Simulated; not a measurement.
# Variants of one calculation on a (100) slab of La (cut from a parent of space group no. 194; 12 atoms in the cell)

```
CELL_PARAMETERS angstrom
      3.82213     0.00000     0.00000
      0.00000    12.12314     0.00000
      0.00000     0.00000    18.76720
ATOMIC_POSITIONS crystal
  La 0.75000 0.00000 0.32482
  La 0.75000 0.50000 0.32482
  La 0.25000 0.25000 0.38321
  La 0.25000 0.75000 0.26642
  La 0.25000 0.00000 0.50000
  La 0.25000 0.50000 0.50000
  La 0.75000 0.25000 0.55839
  La 0.75000 0.75000 0.44161
  La 0.75000 0.00000 0.67518
  La 0.75000 0.50000 0.67518
  La 0.25000 0.25000 0.73358
  La 0.25000 0.75000 0.61679
```

Base run A: the program with PBE, PAW files, self-consistent single point.

Its settings: kpoints.mp_grid.grid = 6 2 1; hamiltonian.xc = pbe; hamiltonian.pseudopotentials = {kind: paw} (the program's default PAW files); scf.occupations.method = fermi_dirac; scf.occupations.width = 0.01 Ry.

The starting cell comes from a database of computed structures (which also holds hypothetical and non-ambient phases and stackings), without a prior relaxation at this level. The slab is cut from that crystal, and its faces are unrelaxed. Its lattice was rescaled in the plane by a random factor within 2.5 % of one.

ΔF is the free energy per atom less that of run A. 

Runs C sample the zone with one or two k-points, far too few for so small a cell.

Run A gave: largest force (eV/Å) 0.263; k-points 8.

Runs:
- B: scf.occupations.method: fermi_dirac → cold; scf.occupations.width: 0.01 Ry → 0.0073 Ry
- C: kpoints.mp_grid.grid: 6 2 1 → 3 1 1
- D: scf.convergence.dr2_threshold: default (1e-07 eV) → 1e-08 eV
- E: vacuum of 15 angstrom (first run: 10 Å)
- F: kpoints.mp_grid.grid: 6 2 1 → 5 2 1; scf.occupations.width: 0.01 Ry → 0.022 Ry
- G: vacuum of 18 angstrom (first run: 10 Å); efield.axis: default → 3; efield.dipole_correction: default → true
- H: scf.mixing.preconditioner: default (the program chose LDOS) → kerker
- I: basis.precision: default → f64
- J: scf.mixing.algorithm: default (the program chose MSR1) → anderson; scf.mixing.ndim: default → 20

Question: What does run B change against A?

Answer: The free energy goes up by 58.3 meV/atom and the largest force goes from 0.263 to 0.301 eV/Å.

Question: What does run F change against A?

Answer: The free energy drops by 239 meV/atom and the largest force goes from 0.263 to 0.138 eV/Å.

```csv
run,ΔF (meV/atom),largest force (eV/Å),k-points
A,0.00,0.263,8
B,58.3,0.301,8
C,14.6,0.320,2
D,0.00,0.263,8
E,0.12,0.265,8
F,-238.6,0.138,6
G,0.13,0.265,8
H,0.00,0.263,8
I,0.00,0.263,8
J,0.00,0.263,8
```

Keys are those of the program.
